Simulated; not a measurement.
Consider the energy of the reaction as written. Reaction: cell B → cell A. The sign is products less reactants.

Cell A: a sheet of composition Zn, 1 atom, square cell of 2.50 Å (6.2 Å²), symmetry P4/mmm, 0.0 Å thick under 16 Å of vacuum, in-plane vectors relaxed; planes from bottom to top: Zn; a model cell; spin state with PBE: run without spin, k-point mesh 24×24×1.
```yaml
crystal:
  lattice:
    - [2.49937, 0.00000, 0.00000]
    - [0.00000, 2.49937, 0.00000]
    - [0.00000, 0.00000, 16.00000]
  atoms:
    - { symbol: Zn, position: [0.00000, 0.00000, 0.50000] }
```

Cell B: a sheet of composition Zn laid out as a (0001) plane of Zn (hcp, P6₃/mmc), 1 atom, hexagonal cell of 2.64 Å (6.1 Å²), symmetry P6/mmm, 0.0 Å thick under 16 Å of vacuum, in-plane vectors held at the crystal's; planes from bottom to top: Zn; all atoms within 0.5 Å of the crystal's sites, so no reconstruction; a model cell; spin state with PBE: run without spin, k-point mesh 20×20×1.
```
Zn
1.0
    2.64389     0.00000     0.00000
   -1.32195     2.28968     0.00000
    0.00000     0.00000    16.00000
Zn
1
Direct
  0.00000   0.00000   0.50000
```

Computed with an electronic-structure code (plane waves, PAW), its PAW set soft_1, cutoff 420 eV, 500 eV for r2SCAN. The structures are at rest with PBE, within the held lattices; other levels are single points on them. Neutral cells; Fermi-Dirac smearing of at most 0.10 eV in the solids, energies taken to zero width. The lattices are those relaxed with PBE or held as stated, so at other levels the solids can be strained, which adds to the spread. A dispersion term (D3(BJ), or D4 for r2SCAN) was computed beside these levels and is taken off wherever the name lacks it. Static lattices, no vibrational contributions. The cells' k-point meshes differ in density, so the last digit is unsettled. Each cell has one atom, so moving it changes nothing. Symmetry keeps cell A square, and buckled or otherwise distorted sheets in larger cells weren't tried.

Q: What value does PBE give?

A: 0.23 eV, for cell B → cell A.

Q: List the value at the remaining levels and say how far they part.

A: 
| Level | value (eV) | less PBE |
|---|---|---|
| r2SCAN | 0.27 | 0.04 |

The levels span only 0.04 eV, and both put cell B lower.

The program is a quantum-chemistry and plane-wave code.
